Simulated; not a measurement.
## Na3Bi, response to strain

The reference is Na3Bi (space group P6_3/mmc, No. 194).

```
Na3Bi
1.0
    5.41377     0.00000     0.00000
   -2.70688     4.68846     0.00000
    0.00000     0.00000     9.63407
Na Bi
6 2
Direct
  0.33333   0.66667   0.91743
  0.66667   0.33333   0.08257
  0.66667   0.33333   0.41743
  0.33333   0.66667   0.58257
  0.00000   0.00000   0.25000
  0.00000   0.00000   0.75000
  0.66667   0.33333   0.75000
  0.33333   0.66667   0.25000
```

Cartesian axes are those of the cell as printed.

Strains are applied to the cell and any free atomic positions relax.

Method: DFT with PBEsol, PAW potentials and a 420 eV plane-wave cutoff, without spin-orbit coupling.

Notes on the quantities. energy relative to the base: free energy F; pressure: mean of the normal stresses, compression positive.

```csv
change,energy relative to the base,pressure,volume per atom
base,0 meV/atom,0.0 GPa,30.57 Å³
uniaxial strain ε_xx = −4.22 %,+7.1 meV/atom,0.9 GPa,29.28 Å³
uniaxial strain ε_xx = +0.98 %,+0.4 meV/atom,-0.2 GPa,30.87 Å³
uniaxial strain ε_yy = +0.25 %,0.0 meV/atom,0.0 GPa,30.64 Å³
```

Whether these cells are dynamically stable was not tested.
